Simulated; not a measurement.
Start from BP in the zinc blende structure (space group F-43m, No. 216; a = 4.5484 Å). Axes: x, y, z lie along the cube axes.

All numbers come from PBE, PAW, 420 eV (no spin-orbit coupling).

Strains are applied to the cell and any free atomic positions relax.

One change was made to it. Results:

The band gap falls by 0.15 eV (1.25 eV → 1.10 eV); the smallest direct gap drops by 0.28 eV to 3.11 eV; the energy rises by 3.5 meV/atom.

### Question
What was done to the base?
A. tensor shear ε_xy = +1.14 %
B. tensor shear ε_xy = +0.57 %
C. tensor shear ε_xy = +1.43 %

### Answer
A, tensor shear ε_xy = +1.14 %. For comparison, the band gap in the other runs: tensor shear ε_xy = +0.57 % gives 1.19 eV; tensor shear ε_xy = +1.43 % gives 1.04 eV.

No phonon test of stability was made.
